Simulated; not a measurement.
SrHfO3 (I4/mcm, No. 140, 10 atoms in the cell; start mp-3721; a measured phase of this formula has another space group), treated with PBEsol (plane waves, PAW).

Run with plane-wave cutoff 500 eV, 10×10×10 k mesh, gaussian smearing 0.02 eV, scalar-relativistic PAW data made under PBE.

Cell (relaxed at this level):

```cif
data_Hf4O12Sr4
_chemical_formula_sum 'Sr4 Hf4 O12'
_space_group_name_H-M_alt 'I4/mcm'
_space_group_IT_number 140
_space_group_name_Hall '-I 4 2c'
_cell_length_a 5.71480
_cell_length_b 5.71480
_cell_length_c 8.27095
_cell_angle_alpha 90.000
_cell_angle_beta 90.000
_cell_angle_gamma 90.000
loop_
_atom_site_label
_atom_site_type_symbol
_atom_site_symmetry_multiplicity
_atom_site_Wyckoff_symbol
_atom_site_fract_x
_atom_site_fract_y
_atom_site_fract_z
_atom_site_occupancy
Sr1 Sr 4 b 0.00000 0.50000 0.25000 1
Hf1 Hf 4 c 0.00000 0.00000 0.00000 1
O1 O 8 h 0.30743 0.19257 0.00000 1
O2 O 4 a 0.00000 0.00000 0.25000 1
```
(The calculation used a cell of 10 atoms; values per cell refer to that cell.)

**Question.** Predict the band gap.

**Answer.** 
- band gap: 4.09 eV (on the SCF k mesh)

Note: the relaxation could not lower the start's symmetry, so the cell can be a saddle point above a distorted one.

Spin–orbit coupling is not included.

Static lattice: no zero-point or thermal effects.

A start named mp-… is a Materials Project structure, which need not be a measured phase.

The program is a code for electronic structure.
